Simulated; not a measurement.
The reference is CdS in the zinc blende structure (space group F-43m, No. 216; a = 5.927 Å). Axes: x, y, z lie along the cube axes.

The values are results of PBE (PAW; 420 eV plane waves; no spin-orbit coupling), earlier PAW set, not measurements.

Strains are applied to the cell and any free atomic positions relax; under biaxial strain the out-of-plane vector relaxes too; under stress the whole cell relaxes.

One change was made to it. Results:

The band gap falls by 0.03 eV to 1.01 eV; the gap character stays direct at Γ; the shortest interatomic distance rises by 0.0029 Å, from 2.567 Å to 2.569 Å.

Problem. Which of these changes matches the shifts?
A. strain tensor (xx, yy, zz, yz, xz, xy) = (−2.96, +1.21, −0.24, −0.79, +0.80, −0.24) %
B. biaxial strain −2.41 %, plane normal [001], relaxed out of plane
C. uniaxial strain ε_xx = −5.45 %
D. isotropic strain +1.96 %
E. uniaxial stress, 0.5 GPa tension along x

Solution. E, uniaxial stress, 0.5 GPa tension along x. For comparison, the shortest interatomic distance in the other runs: biaxial strain −2.41 %, plane normal [001], relaxed out of plane gives 2.555 Å; uniaxial strain ε_xx = −5.45 % gives 2.521 Å; strain tensor (xx, yy, zz, yz, xz, xy) = (−2.96, +1.21, −0.24, −0.79, +0.80, −0.24) % gives 2.547 Å; isotropic strain +1.96 % gives 2.617 Å.

Beyond what the load breaks, stability against distortions was not tested. Labels are those of the standard path for the cell's own space group.
